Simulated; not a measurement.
The parent structure is LaF₃ in an idealised small hexagonal cell (space group P6_3/mmc, No. 194; a = 4.1293 Å, c = 7.2869 Å), not the trigonal tysonite structure (P-3c1) of real LaF₃.

Modification: cell and atoms relaxed at a pressure of 1.5 GPa.

Levels (PAW): PBEsol (420 eV, without spin-orbit coupling); PBEsol+SOC (420 eV, with spin-orbit coupling).

The geometry is relaxed with PBEsol.

| Item | Result |
|---|---|
| PBEsol lowest conduction level above the VBM at special points | K 6.08 eV; H 6.09 eV; M 6.14 eV; L 6.17 eV |
| PBEsol smallest direct gap | 6.17 eV |
| PBEsol valence-band top at Γ | 0.00, -0.48, -0.48 eV |

### Question
Predict the lowest conduction level above the VBM at special points, smallest direct gap and valence-band top at Γ from PBEsol+SOC.

### Answer
The lowest conduction level above the VBM at special points goes from K 6.08 eV; H 6.09 eV; M 6.14 eV; L 6.17 eV to K 5.99 eV; H 5.99 eV; M 6.05 eV; L 6.08 eV; the smallest direct gap shrinks by 0.10 eV (6.17 eV → 6.07 eV); the valence-band top at Γ (three highest Kramers pairs, from the VBM) goes from 0.00, -0.48, -0.48 eV to 0.00, -0.44, -0.57 eV.

Single points use the geometry relaxed with PBEsol. The spin-orbit shifts are approximate. Load acts through the strain it causes; cell and atoms are relaxed under it. Whether these cells are dynamically stable was not tested.
